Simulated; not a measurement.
We consider rock-salt LaSe, described by PBE (plane waves, PAW).

Run with plane-wave cutoff 500 eV, scalar-relativistic PAW data made under PBE.

Computed at the level's own relaxed cell.

Give the computed equilibrium volume per atom and equilibrium lattice constant a.


equilibrium volume per atom: 28.46 Å³/atom
equilibrium lattice constant a: 6.106 Å

Spin–orbit coupling is not included.

The computed numbers hold no vibrational or temperature effects.

Computing time: about 23 core-seconds (a rough figure).
